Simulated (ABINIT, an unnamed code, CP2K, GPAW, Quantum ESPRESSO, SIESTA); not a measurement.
## Ga₂HgTe₄ (I-4, 7 atoms in the cell) computed with different codes at matched settings

Self-consistent single point.

```
CELL_PARAMETERS angstrom
     -3.10161     3.10161     5.95895
      3.10161    -3.10161     5.95895
      3.10161     3.10161    -5.95895
ATOMIC_POSITIONS crystal
  Ga 0.50000 0.50000 0.00000
  Ga 0.25000 0.75000 0.50000
  Hg 0.00000 0.00000 0.00000
  Te 0.60794 0.13692 0.02048
  Te 0.86308 0.88356 0.47102
  Te 0.11644 0.58746 0.97952
  Te 0.41254 0.39206 0.52898
```

All programs got the same cell, k-point mesh and kind of occupations (in the unnamed code's words: kpoints.mp_grid.grid = 3 3 3; scf.occupations.method = fermi_dirac; scf.occupations.width = 0.01 eV); potentials, basis and cutoffs are each program's usual ones.

```json
[
 {"code": "SIESTA", "model": "GGA PBEsol, numerical atomic orbitals DZP, PseudoDojo PBEsol standard norm-conserving potentials (rewritten from UPF to PSML)", "pressure (GPa)": "-0.25", "largest force (eV/Å)": "0.394", "gap on the mesh (eV)": "0.741", "k-points": "14", "cutoff": "grid 350 Ry"},
 {"code": "GPAW", "model": "PBEsol, GPAW PAW datasets PBEsol (made by gpaw-setup)", "pressure (GPa)": "-0.98", "largest force (eV/Å)": "0.086", "gap on the mesh (eV)": "0.718", "k-points": "6", "cutoff": "600 eV"},
 {"code": "ABINIT", "model": "PBEsol, norm-conserving pseudopotentials (PseudoDojo nc-sr-04 PBEsol standard)", "pressure (GPa)": "-0.98", "largest force (eV/Å)": "0.088", "gap on the mesh (eV)": "0.669", "k-points": "6", "cutoff": "41 Ha"},
 {"code": "unnamed code", "model": "PBEsol, PAW files made with PBE", "pressure (GPa)": "-0.99", "largest force (eV/Å)": "0.082", "gap on the mesh (eV)": "0.681", "k-points": "6", "cutoff": "default"},
 {"code": "CP2K", "model": "PBEsol, GPW, DZVP-MOLOPT-SR-GTH basis, GTH-PBE potentials (GTH_POTENTIALS)", "pressure (GPa)": "0.19", "largest force (eV/Å)": "0.242", "gap on the mesh (eV)": "0.742", "k-points": "14", "cutoff": "grid 600 Ry"},
 {"code": "Quantum ESPRESSO", "model": "PBEsol, GBRV 1.5 ultrasoft (PBESOL) pseudopotentials", "pressure (GPa)": "-0.88", "largest force (eV/Å)": "0.112", "gap on the mesh (eV)": "0.666", "k-points": "6", "cutoff": "50 Ry"}
]
```

Gaps are read on the mesh.

The spread over the programs that give each value: pressure within 1.18 GPa; largest force within 0.312 eV/Å; gap on the mesh within 0.076 eV.

The starting cell comes from a database of computed structures (which also holds hypothetical and non-ambient phases and stackings), without a prior relaxation at this level. On the unnamed code's run: Spin-orbit coupling is off.

Why do the programs differ, and what cannot be compared?

Differences of this kind can come from the potentials, where these differ, and from what each basis and cutoff leave unconverged. The valence holds different numbers of electrons (SIESTA 110, GPAW 48, ABINIT 110, the unnamed code 110, CP2K 62, Quantum ESPRESSO 74). The zero of total energies and Fermi levels follows the potentials and each program's conventions, so they are not compared here. SIESTA and CP2K use small atom-centred bases, whose incompleteness enters pressures, forces and empty levels differently from a plane-wave cutoff. The unnamed code's pressure is given at a fixed set of plane waves, as the other plane-wave codes print theirs; with its correction for the finite basis it is -0.96 GPa. The programs reduce the same mesh by symmetry to different extents, which changes the work and not the result. In the pressure, CP2K (by 1.16) lies more than 1 GPa from the median of the plane-wave programs. In the force vectors, SIESTA (by 0.313) and CP2K (by 0.175) lie more than 0.08 eV/Å from the median of the plane-wave programs.

Left out of this page: FLEUR (with a known weakness of the program).

Keys are those of the unnamed code.
